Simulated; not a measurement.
# A computed series for HfN: response to strain

The reference is HfN in the rock salt structure (space group Fm-3m, No. 225; relaxed with 0.1 eV smearing).

```
CELL_PARAMETERS angstrom
      0.00000     2.26285     2.26285
      2.26285     0.00000     2.26285
      2.26285     2.26285     0.00000
ATOMIC_POSITIONS crystal
  Hf 0.00000 0.00000 0.00000
  N  0.50000 0.50000 0.50000
```

Strains are applied to the cell and any free atomic positions relax.

Method: r2SCAN/PAW, without spin-orbit coupling.

Candidates:
(a) isotropic strain +2.50 %
(b) isotropic strain +2.00 %
(c) isotropic strain +3.00 %

Notes on the quantities. energy relative to the base: free energy F.

### Question
About how many meV/atom does each lie above the unstrained base in energy? List them highest first.

### Answer
(c) isotropic strain +3.00 % (+75 meV/atom), (a) isotropic strain +2.50 % (+53 meV/atom), (b) isotropic strain +2.00 % (+34 meV/atom)

No phonon test of stability was made. All final runs are without spin polarisation. An odd electron count without spin: HfN.
